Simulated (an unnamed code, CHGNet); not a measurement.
# CsCl-type AuZn (cubic form, which distorts at low temperature), formation enthalpy

Reference value: -0.235 ± 0.04 eV/atom (measured, temperature not stated, not corrected to a static lattice; as tabulated in Nepal et al. (2020), arXiv:2007.11150).

```
level (code)     value (eV/atom)
---------------  ---------------
CHGNet 0.3.0              -0.263
PBE (unnamed code)              -0.213
rVV10 (unnamed code)               [?]
r²SCAN (unnamed code)           -0.220
HSE06 (unnamed code)            -0.259
```

Some entries are withheld; supply them.


- rVV10 (unnamed code), value (eV/atom): -0.186

Differences against the reference: CHGNet 0.3.0 -0.028 eV/atom, PBE +0.022 eV/atom, rVV10 +0.049 eV/atom, r²SCAN +0.015 eV/atom, HSE06 -0.024 eV/atom.

Any of these levels can be the nearest once the reference is moved by up to 0.050 eV/atom (a margin picked here for doubts on the reference and the settings, and for temperature and zero-point motion) and values within 0.010 eV/atom count as equal. Within the reference's own bar: CHGNet 0.3.0, PBE, r²SCAN, HSE06.

The reference isn't brought to a static lattice, while the calculations are for one, so the differences are not the levels' errors alone.  Density-functional levels without +SOC have no spin–orbit coupling, which shifts binding energies of heavy elements. PBE, rVV10, r²SCAN, HSE06: symmetry holds this phase in the static calculation, where it need not be a minimum. HSE06: exact exchange on metals is sensitive to the k mesh and can open a false gap. Each level is taken at its own relaxed cell. The unnamed code's density-functional and Hartree–Fock values are scalar-relativistic unless marked +SOC, with PAW data made under PBE.

Machine-learned potentials (CHGNet 0.3.0) are trained on DFT data: a solid inside that data is no test of them.

Differences are worked out from the printed values.
